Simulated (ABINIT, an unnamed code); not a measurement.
An ABINIT input for a self-consistent single point of InO (P6_3mc, 4 atoms in the cell) (DFT, PBEsol, plane waves, norm-conserving pseudopotentials (PseudoDojo nc-sr-04 PBEsol standard)):

```
# InO, PseudoDojo nc-sr-04 PBEsol standard
pp_dirpath "./"
pseudos "In.upf, O.upf"
acell 3*1.0
rprim
         6.9727686749   -0.0000001226    0.0000000000
        -3.4863842312    6.0385948685    0.0000000000
         0.0000000000    0.0000000000   11.5010054753
natom 4
ntypat 2
znucl 49 8
typat 1 1 2 2
xred
         0.3333333333    0.6666666667    0.0007500000
         0.6666666667    0.3333333333    0.5007500000
         0.3333333333    0.6666666667    0.3742600000
         0.6666666667    0.3333333333    0.8742600000
ecut 1143 eV
ixc -116133
occopt 3
tsmear 0.00367493
nband 25
kptopt 1
ngkpt 10 10 6
nshiftk 1
shiftk 0 0 0
nstep 50
tolvrs 1.0e-11
prtwf 0
prtden 0
prtvol 1
enunit 2
```

Translate this input to the unnamed code.

One input that does it (others would too):

Unnamed-code input:
```yaml
# InO
crystal:
  lattice:
    - [3.689830, 0.000000, 0.000000]
    - [-1.844915, 3.195487, 0.000000]
    - [0.000000, 0.000000, 6.086070]
  atoms:
    - { symbol: In, position: [0.333333, 0.666667, 0.000750] }
    - { symbol: In, position: [0.666667, 0.333333, 0.500750] }
    - { symbol: O, position: [0.333333, 0.666667, 0.374260] }
    - { symbol: O, position: [0.666667, 0.333333, 0.874260] }
kpoints:
  mp_grid: { grid: [10, 10, 6] }
hamiltonian:
  xc: pbesol
  pseudopotentials: { paw: { folder: ./paw }, kind: paw }
scf:
  occupations: { method: fermi_dirac, width: 0.1 }
output:
  forces: true
  eigenvalues: true
  stress: true
```

Basis, cutoffs, solver keys and any potentials are the target program's own. This input uses DFT, PBEsol, plane waves, PAW files made with PBE.

The starting cell comes from a database of computed structures (which also holds hypothetical and non-ambient phases and stackings), without a prior relaxation at this level.
